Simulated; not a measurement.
Results of dielectric-dependent PBEsol hybrid (plane waves, PAW) for In2S3 (Cc, No. 9, 10 atoms in the cell; start mp-673633; a measured phase of this formula has another space group).

Settings: plane-wave cutoff 460 eV, 4×4×4 k mesh, Fermi–Dirac smearing 0.01 eV, exact-exchange fraction 0.154 as found, scalar-relativistic PAW data made under PBE.

Cell (relaxed with PBEsol):

In2S3 has the monoclinic space group Cc (No. 9), Pearson symbol mS20. Lattice parameters: a = 6.8236 Å, b = 11.7773 Å, c = 6.7906 Å, α = γ = 90.00°, β = 109.44°. In1 on 4a is coordinated by 4 S at 2.397–2.515 Å (tetrahedral). In2 on 4a sees 4 S at 2.400–2.520 Å (tetrahedral). S1 on 4a is coordinated by 2 In at 2.397–2.400 Å (bent). S2 on 4a has 3 In at 2.502–2.520 Å (trigonal pyramidal). S3 on 4a sees 3 In at 2.499–2.515 Å (trigonal pyramidal). (Neighbours: up to the widest gap in distance over summed covalent radii, below 1.35, at either atom; cation-cation and far metal-metal contacts left out.)
(The calculation used a cell of 10 atoms; values per cell refer to that cell.)

What does this level give for the band gap?


- band gap = 2.03 eV (on the SCF k mesh)

Note: cell and atoms aren't relaxed at this level (pressure -0.9 GPa).

Spin–orbit coupling is not included.

The computed numbers hold no vibrational or temperature effects.

A start named mp-… is a Materials Project structure, which need not be a measured phase.
